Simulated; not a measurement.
A structure of fcc Pt (0 0 1) on litharge SnO (0 0 1) (oxide cut with O layers on both faces, so it holds 4 Sn to 6 O and is richer in oxygen than bulk SnO; film strained to the substrate, started from cuts of the bulks and a machine-learned relaxation) off equilibrium:

```yaml
crystal:
  lattice:
    - [3.86802, 0.00000, 0.01540]
    - [0.00000, 3.86802, -0.03315]
    - [-0.22788, -1.49331, 24.47941]
  atoms:
    - { symbol: O, position: [0.44891, 0.57773, 0.05500] }
    - { symbol: O, position: [0.94883, 0.07763, 0.05498] }
    - { symbol: O, position: [0.51304, 0.59307, 0.24999] }
    - { symbol: O, position: [0.01292, 0.09287, 0.25008] }
    - { symbol: Sn, position: [0.01065, 0.57259, 0.20211] }
    - { symbol: Sn, position: [0.45054, 0.08919, 0.08320] }
    - { symbol: O, position: [0.44215, 0.79112, 0.44703] }
    - { symbol: O, position: [0.94282, 0.29146, 0.44717] }
    - { symbol: Sn, position: [0.94202, 0.77796, 0.41892] }
    - { symbol: Sn, position: [0.51351, 0.11538, 0.29791] }
    - { symbol: Pt, position: [0.43545, 0.38407, 0.62100] }
    - { symbol: Pt, position: [0.93575, 0.88411, 0.62122] }
    - { symbol: Pt, position: [0.93135, 0.34305, 0.53451] }
    - { symbol: Pt, position: [0.43242, 0.84451, 0.53458] }
    - { symbol: Pt, position: [0.43648, 0.46854, 0.79364] }
    - { symbol: Pt, position: [0.93639, 0.96851, 0.79362] }
    - { symbol: Pt, position: [0.93643, 0.42735, 0.70805] }
    - { symbol: Pt, position: [0.43641, 0.92737, 0.70810] }
    - { symbol: Pt, position: [0.43914, 0.54719, 0.96731] }
    - { symbol: Pt, position: [0.93976, 0.04795, 0.96727] }
    - { symbol: Pt, position: [0.93726, 0.50873, 0.88052] }
    - { symbol: Pt, position: [0.43750, 0.00849, 0.88037] }
```

These are PBE (plane waves to 420 eV, PAW) values and carry that method's errors. Scalar-relativistic, without spin–orbit coupling; the runs are not spin-polarised. Its k-point mesh 8×8×1, Fermi–Dirac width 0.05 eV.

Problem. What forces act on the atoms (eV/Å, in the order given), and what is the pressure?

Solution. 
| atom | Fx | Fy | Fz |
|---|---|---|---|
| O1 | -0.002 | -0.039 | -1.378 |
| O2 | 0.024 | 0.007 | -1.366 |
| O3 | -0.040 | 0.053 | 0.049 |
| O4 | -0.049 | 0.061 | 0.011 |
| Sn5 | 0.028 | -0.035 | 0.006 |
| Sn6 | -0.049 | 0.070 | 1.463 |
| O7 | -0.003 | 0.032 | 1.306 |
| O8 | -0.036 | 0.018 | 1.290 |
| Sn9 | -0.041 | 0.059 | -1.439 |
| Sn10 | 0.039 | -0.064 | -0.058 |
| Pt11 | 0.011 | 0.002 | -0.039 |
| Pt12 | -0.001 | 0.002 | 0.135 |
| Pt13 | 0.038 | -0.021 | -0.219 |
| Pt14 | 0.022 | -0.051 | -0.180 |
| Pt15 | 0.002 | -0.011 | 0.167 |
| Pt16 | 0.007 | 0.002 | 0.227 |
| Pt17 | 0.000 | -0.009 | -0.174 |
| Pt18 | 0.002 | -0.013 | -0.246 |
| Pt19 | 0.009 | -0.002 | 0.234 |
| Pt20 | 0.013 | -0.026 | 0.198 |
| Pt21 | 0.018 | -0.020 | 0.095 |
| Pt22 | 0.010 | -0.014 | -0.081 |

Pressure: -0.56 GPa.
